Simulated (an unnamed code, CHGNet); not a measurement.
**Lattice constant a of cubic perovskite BaHfO3: levels of theory against measurement**

Reference value: 4.171 Å (measured, room temperature, no zero-point or thermal correction, our sources range from 4.171 to 4.180; as tabulated in Zhao et al. (2008), arXiv:0809.3506).

```csv
level (code),value (Å)
CHGNet-r²SCAN,4.173
LDA (unnamed code),4.122
PBE (unnamed code),4.206
PBEsol-D3(BJ) (unnamed code),[?]
r²SCAN+SOC (unnamed code),4.176
PBE0 (unnamed code),4.175
Hartree–Fock (unnamed code),[?]
```

Problem. Complete the blanks.

Solution. 
- PBEsol-D3(BJ) (unnamed code), value (Å): 4.135
- Hartree–Fock (unnamed code), value (Å): 4.218

Differences against the reference: CHGNet-r²SCAN +0.05 %, LDA -1.17 %, PBE +0.84 %, PBEsol-D3(BJ) -0.86 %, r²SCAN+SOC +0.12 %, PBE0 +0.10 %, Hartree–Fock +1.13 %.

The reference is not for a static lattice or low temperature, so close values are not ranked against it.

The measured value isn't corrected to a static lattice, so vibrations enter the comparison. A static lattice is as a rule a little smaller than the measured one.  Density-functional levels without +SOC have no spin–orbit coupling. Cutoffs and k meshes differ between the levels. The unnamed code's density-functional and Hartree–Fock values are scalar-relativistic unless marked +SOC, with PAW data made under PBE.

Machine-learned potentials (CHGNet-r²SCAN) are trained on DFT data: a solid inside that data is no test of them.

Differences are worked out from the printed values.
